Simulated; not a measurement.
A self-consistent single point of a (001) slab of LiCl (cut from a parent of space group no. 225; 8 atoms in the cell) with the unnamed code.

Computed with PBEsol, default PAW files made with PBE (plane waves; the unnamed code).

```
LiCl
1.0
    3.64543     0.00000     0.00000
   -3.64543     3.64543     0.00000
    0.00000     0.00000    21.73310
Cl Li
4 4
Cartesian
 -1.82272   1.82272   9.57769
  0.00000   0.00000   6.99999
 -1.82272   1.82272  14.73311
  0.00000   0.00000  12.15541
  0.00000   0.00000   9.57769
 -1.82272   1.82272   6.99999
  0.00000   0.00000  14.73311
 -1.82272   1.82272  12.15541
```

Reference input (self-consistent single point, DFT, PBEsol, plane waves, default PAW files made with PBE): basis.ecutwfc = 30.9 Ry; kpoints.mp_grid.grid = 9 9 1; hamiltonian.xc = pbesol; hamiltonian.pseudopotentials = {kind: paw} (the program's default PAW files); scf.occupations.method = fermi_dirac; scf.occupations.width = 0.0037 Ry. This run's input differs from it in these lines:

Unnamed-code input:
```diff
@@ -16,3 +16,3 @@
 basis:
-  ecutwfc: 30.9 Ry
+  ecutwfc: 21.7 Ry
 kpoints:
```

Output, abridged:

```
SCF iter   1: F=—  HF=-5069.461155 eV  |F-HF|=—  |Δ(HF+E_count)|=         —  Δρ=2.45e-3  dr2=2.57e-2  ethr=1.77e-3  ⟨swp⟩=11.3  Hψ=2612  notcnv=0  defer=2
all-band conjugate gradients solve this SCF's bands
preconditioner: auto → Resta (q_TF=auto, 1.962 Å⁻¹)
SCF iter   2: F=—  HF=-5069.452027 eV  |F-HF|=—  |Δ(HF+E_count)|=   9.13e-3  Δρ=9.25e-4  dr2=2.80e-3  ethr=6.43e-5  ⟨swp⟩=2.1  Hψ=788  notcnv=0  defer=43
SCF iter   3: F=—  HF=-5069.451562 eV  |F-HF|=—  |Δ(HF+E_count)|=   4.65e-4  Δρ=2.64e-4  dr2=1.21e-4  ethr=7.00e-6  ⟨swp⟩=2.0  Hψ=714  notcnv=0  defer=43
SCF iter   4: F=—  HF=-5069.451624 eV  |F-HF|=—  |Δ(HF+E_count)|=   6.26e-5  Δρ=5.34e-5  dr2=1.29e-5  ethr=3.03e-7  ⟨swp⟩=2.0  Hψ=559  notcnv=0  defer=43
SCF iter   5: F=—  HF=-5069.451404 eV  |F-HF|=—  |Δ(HF+E_count)|=   2.20e-4  Δρ=1.33e-5  dr2=8.24e-7  ethr=3.23e-8  ⟨swp⟩=2.0  Hψ=698  notcnv=0  defer=43
SCF iter   6: F=-5069.451404 eV  HF=-5069.451404 eV  |F-HF|=1.37e-8  |Δ(HF+E_count)|=   3.63e-7  Δρ=4.59e-6  dr2=6.98e-8  ethr=2.50e-10  ⟨swp⟩=13.3  Hψ=2172  notcnv=0
SCF 1 converged in 6 iterations: F = -5069.451404 eV  dr2 = 6.98e-8
Free energy (F): -5069.451404 eV
Internal energy: -5069.451404 eV  (E = F + TS)
E sigma→0 (E₀):  -5069.451404 eV
Fermi energy:    0.091712 eV
--- Forces (eV/Å), atoms counted from 1 ---
  atom   1  Cl     0.00000000     0.00000000    -0.01536188
  atom   2  Cl     0.00000000     0.00000000    -0.17034360
  atom   3  Cl     0.00000000     0.00000000     0.17034360
  atom   4  Cl    -0.00000000     0.00000000     0.01536188
  atom   5  Li     0.00000000     0.00000000    -0.02641907
  atom   6  Li    -0.00000000     0.00000000     0.34557448
  atom   7  Li     0.00000000     0.00000000    -0.34557448
  atom   8  Li    -0.00000000     0.00000000     0.02641907
--- Stress (GPa, compression-positive) ---
       -1.405765      -0.000000       0.000000
       -0.000000      -1.405765      -0.000000
        0.000000      -0.000000      -0.692160
  P = ⅓ Tr σ = -1.1679 GPa (-11.679 kbar)
  The stress holds the Pulay correction. Without it, at fixed plane waves, as pw.x and ABINIT print it: P = -1.4641 GPa
```

The run converged in 6 iterations. Against the reference run the free energy goes up by 7.8 meV/atom, the largest force hardly changes (0.345 to 0.346 eV/Å) and the gap on the mesh hardly changes (5.450 to 5.449 eV).

The starting cell has typed, rounded lattice constants, without a prior relaxation at this level. The slab is cut from that crystal, and its faces are unrelaxed. Its lattice was rescaled by up to half a per cent. Spin polarisation is off, as suits a closed-shell ionic slab with a wide gap; a gap of a slab can lie between surface states. The cutoff lies below the one recommended for these files.
